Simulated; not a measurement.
ZnSe under a change: uniaxial strain ε_zz = −1.00 %

Consider ZnSe in the zinc blende structure (space group F-43m, No. 216; a = 5.633 Å). Axes: x, y, z lie along the cube axes.

Modification: uniaxial strain ε_zz = −1.00 %, all other strain components held at zero; the atoms relax in the strained cell.

Computed with PBEsol/PAW, spin-orbit coupling left out. Γ-centred 10×10×10 mesh, Fermi–Dirac width 0.05 eV.

```json
[
 {"quantity": "volume per atom", "base": "22.35 Å³", "changed": "22.12 Å³", "shift": "-0.223 Å³"},
 {"quantity": "space group", "base": "F-43m (No. 216)", "changed": "I-4m2 (No. 119)", "shift": "–"},
 {"quantity": "shortest interatomic distance", "base": "2.439 Å", "changed": "2.431 Å", "shift": "-0.008 Å"},
 {"quantity": "energy relative to the base (free energy F)", "base": "0 meV/atom", "changed": "+0.6 meV/atom", "shift": "+0.6 meV/atom"},
 {"quantity": "pressure (mean of the normal stresses, compression positive)", "base": "0.00 GPa", "changed": "0.67 GPa", "shift": "+0.67 GPa"},
 {"quantity": "band gap", "base": "1.24 eV", "changed": "1.25 eV", "shift": "+0.01 eV"},
 {"quantity": "gap character", "base": "direct at Γ", "changed": "direct at Γ", "shift": "–"},
 {"quantity": "electron mass", "base": "0.091 mₑ (at Γ)", "changed": "0.093 mₑ (at Γ)", "shift": "–"},
 {"quantity": "valence-band top at Γ (three highest levels, from the VBM)", "base": "0.00, 0.00, 0.00 eV", "changed": "0.00, -0.04, -0.04 eV", "shift": "–"},
 {"quantity": "valley order (the lowest conduction-band minima on the path, energy above the VBM, named in the base's zone)", "base": "Γ 1.24 eV; L along ⟨111⟩ 2.48 eV", "changed": "Γ 1.25 eV; L along [1-11] 2.47 eV; X along [001] 2.73 eV", "shift": "–"},
 {"quantity": "stress (xx, yy, zz, yz, xz, xy; compression positive)", "base": "–", "changed": "(0.55, 0.55, 0.91, 0.00, 0.00, 0.00) GPa", "shift": "–"}
]
```

Final structure:

```
ZnSe
1.0
    0.00000     2.81667     2.78850
    2.81667     0.00000     2.78850
    2.81667     2.81667     0.00000
Zn Se
1 1
Direct
  0.00000   0.00000   0.00000
  0.25000   0.25000   0.25000
```

Masses are band curvatures over ±0.01 Å⁻¹ around the edge. No phonon test of stability was made. Labels are those of the standard path for the cell's own space group.
